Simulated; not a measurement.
Start from Ti in the hcp (Mg type) structure (space group P6_3/mmc, No. 194; a = 2.940 Å, c = 4.654 Å; relaxed with 0.1 eV smearing). Axes: x lies along a and z along c of the hexagonal cell.

The values are results of PBE/PAW, scalar-relativistic without spin-orbit coupling, not measurements.

One change was made to it. Results:

| quantity | base | after |
|---|---|---|
| band gap | zero | zero |
| energy relative to the base (free energy F) | 0 meV/atom | +3.9 meV/atom |

### Question
Which of these changes matches the shifts?
A. uniaxial strain ε_zz = +4.51 %
B. uniaxial stress, 2 GPa compression along x
C. strain tensor (xx, yy, zz, yz, xz, xy) = (−1.03, +1.12, −0.83, +0.18, +0.85, +0.23) %
D. strain tensor (xx, yy, zz, yz, xz, xy) = (−2.24, +0.50, +0.19, −0.45, +0.50, −0.34) %

### Answer
D, strain tensor (xx, yy, zz, yz, xz, xy) = (−2.24, +0.50, +0.19, −0.45, +0.50, −0.34) %. For comparison, the energy relative to the base in the other runs: strain tensor (xx, yy, zz, yz, xz, xy) = (−1.03, +1.12, −0.83, +0.18, +0.85, +0.23) % gives +2.2 meV/atom; uniaxial stress, 2 GPa compression along x gives +1.9 meV/atom; uniaxial strain ε_zz = +4.51 % gives +19 meV/atom.

Beyond what the load breaks, stability against distortions was not tested. All final runs are without spin polarisation.
